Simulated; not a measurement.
Band offset of MgO/ZnO (10-10) on GaN by the potential line-up, from a (10-10) superlattice of 4 layers of MgO and 4 of ZnO (both in the wurtzite type), in-plane lattice that of GaN; the cell holds Mg8O16Zn8 (MgO held in this type, which need not be the stable form). Offsets are the edge of ZnO less that of MgO.

Methods: PBE (plane waves to 420 eV, PAW); HSE06 (plane waves to 420 eV, PAW); HSE06 with spin-orbit coupling (plane waves to 420 eV, PAW). Geometries and values that name no level are of the first. Values not marked SOC have no spin–orbit coupling; PBE gaps are too small against experiment. Its k-point mesh 7×5×1, Fermi–Dirac width 0.01 eV. HSE06 ran on meshes of its own (5×3×1, 6×4×4, 5×3×3); its edges and gaps are taken over the mesh and over extra points off it, mostly where PBE has its edges.

```json
[
 {"quantity (eV)": "valence edge over the bulk's mean potential (HSE06)", "MgO": "1.055", "ZnO": "1.981"},
 {"quantity (eV)": "conduction edge over the same (HSE06)", "MgO": "6.191", "ZnO": "4.402"}
]
```

In the superlattice the mean electrostatic potential energy in ZnO lies +0.310 eV against that in MgO (PBE).

Task: Work out the offsets and the type of alignment.

Result: Valence: 1.981 − (1.055) + (+0.310) = +1.24 eV. Conduction: 4.402 − (6.191) + (+0.310) = -1.48 eV. The junction is type I (straddling).
